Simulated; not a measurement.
```yaml
crystal:
  lattice:
    - [20.50000, 0.00000, 0.00000]
    - [0.00000, 21.00000, 0.00000]
    - [0.00000, 0.00000, 4.56797]
  atoms:
    - { symbol: Nb, position: [0.28228, 0.34843, 0.00000] }
    - { symbol: Nb, position: [0.27630, 0.42289, 0.50000] }
    - { symbol: Nb, position: [0.27336, 0.50000, 0.00000] }
    - { symbol: Nb, position: [0.27630, 0.57711, 0.50000] }
    - { symbol: Nb, position: [0.28228, 0.65157, 0.00000] }
    - { symbol: Nb, position: [0.38640, 0.27243, 0.00000] }
    - { symbol: Nb, position: [0.38424, 0.34183, 0.50000] }
    - { symbol: Nb, position: [0.38788, 0.42127, 0.00000] }
    - { symbol: Nb, position: [0.38642, 0.50000, 0.50000] }
    - { symbol: Nb, position: [0.38788, 0.57873, 0.00000] }
    - { symbol: Nb, position: [0.38424, 0.65817, 0.50000] }
    - { symbol: Nb, position: [0.38640, 0.72757, 0.00000] }
    - { symbol: Nb, position: [0.50000, 0.27220, 0.50000] }
    - { symbol: Nb, position: [0.50000, 0.34210, 0.00000] }
    - { symbol: Nb, position: [0.50000, 0.41962, 0.50000] }
    - { symbol: Nb, position: [0.50000, 0.50000, 0.00000] }
    - { symbol: Nb, position: [0.50000, 0.58038, 0.50000] }
    - { symbol: Nb, position: [0.50000, 0.65790, 0.00000] }
    - { symbol: Nb, position: [0.50000, 0.72780, 0.50000] }
    - { symbol: Nb, position: [0.61360, 0.27243, 0.00000] }
    - { symbol: Nb, position: [0.61576, 0.34183, 0.50000] }
    - { symbol: Nb, position: [0.61212, 0.42127, 0.00000] }
    - { symbol: Nb, position: [0.61358, 0.50000, 0.50000] }
    - { symbol: Nb, position: [0.61212, 0.57873, 0.00000] }
    - { symbol: Nb, position: [0.61576, 0.65817, 0.50000] }
    - { symbol: Nb, position: [0.61360, 0.72757, 0.00000] }
    - { symbol: Nb, position: [0.71772, 0.34843, 0.00000] }
    - { symbol: Nb, position: [0.72370, 0.42289, 0.50000] }
    - { symbol: Nb, position: [0.72664, 0.50000, 0.00000] }
    - { symbol: Nb, position: [0.72370, 0.57711, 0.50000] }
    - { symbol: Nb, position: [0.71772, 0.65157, 0.00000] }
```

Method: PBE (plane waves to 420 eV, PAW). Mesh 1×1×14. No spin polarisation, so a magnetic state wasn't tested. Isolated but for its images some 11 Å away. A model structure. It keeps the symmetry and period of its start, so it need not be a minimum against all distortions. Values not marked SOC lack spin–orbit coupling. Buckling under compression is shut out by symmetry and the short period.

Task: Say what this body is, and give its properties.

Result: Bare Nb wire along [110], 31 atoms a period. An idealised model, cut from the bulk lattice.
- largest distance between nuclei across the axis: 10.96 Å
- energy over the bulk Nb: +856 meV/atom
- PBE gap: none (under 0.01 eV)
- axial stiffness dF/dε: 82 nN
